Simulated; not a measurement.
Base system: BeTe in the rock salt structure (space group Fm-3m, No. 225; a = 5.362 Å; a hypothetical phase, not in the database extracts checked; relaxed with 0.1 eV smearing). Axes: x, y, z lie along the cube axes.

(Cell as relaxed with PBE.)

Levels (PAW, earlier PAW set): PBE (420 eV, scalar-relativistic without spin-orbit coupling); r2SCAN (500 eV, spin-orbit coupling left out).

Each level relaxes its own structure.

| base | PBE | r2SCAN |
|---|---|---|
| volume per atom | 19.27 Å³ | 19.37 Å³ |
| lattice parameter a | 536.2 pm | 537.1 pm |
| band gap | zero | zero |

Now apply this change: the cell is compressed by 1.21 % along x with no lateral relaxation, atoms relaxed at fixed cell.

```csv
quantity,PBE,r2SCAN
"stress (xx, yy, zz, yz, xz, xy; compression positive)","(1.5, 0.5, 0.5, 0.0, 0.0, 0.0) GPa",[?]
energy relative to the base (free energy F),+1.0 meV/atom,[?]
shortest interatomic distance,264.8 pm,[?]
```

Q: What does r2SCAN give?

A: 
- stress (xx, yy, zz, yz, xz, xy; compression positive), r2SCAN: (1.4, 0.6, 0.6, 0.0, 0.0, 0.0) GPa
- energy relative to the base (free energy F), r2SCAN: +1.0 meV/atom
- shortest interatomic distance, r2SCAN: 265.3 pm

PBE's shortest interatomic distance lies 0.5 pm below r2SCAN's (0.2 %); the two agree on the energy relative to the base. Neither level is exact; r2SCAN is the comparison here, not a measurement.

The cells carry an imposed strain or load. No phonon test of stability was made. The final runs are not spin-polarised.
